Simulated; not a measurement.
The reference is Pb in the fcc (Cu type) structure (space group Fm-3m, No. 225; a = 5.0400 Å; relaxed with 0.1 eV smearing). Axes: x, y, z lie along the cube axes.

(Cell as relaxed with PBE.)

Levels (PAW): PBE (420 eV, no spin-orbit coupling); PBEsol (420 eV, no spin-orbit coupling).

Each level relaxes its own structure.

| base | PBE | PBEsol |
|---|---|---|
| volume per atom | 32.01 Å³ | 30.03 Å³ |
| lattice parameter a | 5.040 Å | 4.934 Å |
| band gap | zero | zero |

Modification: tensile biaxial strain of 1.99 % in the plane normal to [110], as in epitaxy on a mismatched substrate; the out-of-plane cell vector and the atoms relax.

```csv
quantity,PBE,PBEsol
energy relative to the base (free energy F),+4.3 meV/atom,+4.8 meV/atom
mean in-plane stress (compression positive),-1.1 GPa,-1.3 GPa
volume per atom,32.66 Å³,30.64 Å³
```

PBE's energy relative to the base lies 0.6 meV/atom below PBEsol's; PBE's in-plane stress lies 0.2 GPa above PBEsol's; PBE's volume per atom lies 2.02 Å³ above PBEsol's (6.6 %). Neither level is exact; PBEsol is the comparison here, not a measurement.

A biaxial case was relaxed in a doubled cell and then solved in the primitive one. Stability against distortions was not tested.
